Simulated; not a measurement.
The parent structure is KNbO3 (space group P4mm, No. 99; a = 3.969 Å, c = 4.067 Å).

It is then changed as follows: an isotropic linear strain of +0.93 %; the atoms relax in the strained cell.

Levels (PAW): PBEsol (420 eV, no SOC); r2SCAN (500 eV, without spin-orbit coupling); HSE06 (420 eV, scalar-relativistic without spin-orbit coupling).

At the geometry relaxed with PBEsol, these levels gave the following band gaps, in shuffled order: (a) 1.95 eV, (b) 2.84 eV, (c) 1.52 eV.

### Question
Match each gap to its level.

### Answer
(a) r2SCAN; (b) HSE06; (c) PBEsol.

Single points use the geometry relaxed with PBEsol. HSE06 was sampled on its mesh, a few special points and the semilocal edge points, so its gap is an upper bound. Stability against distortions was not tested. This is not the structure that KNbO3 has at room temperature and ambient pressure.
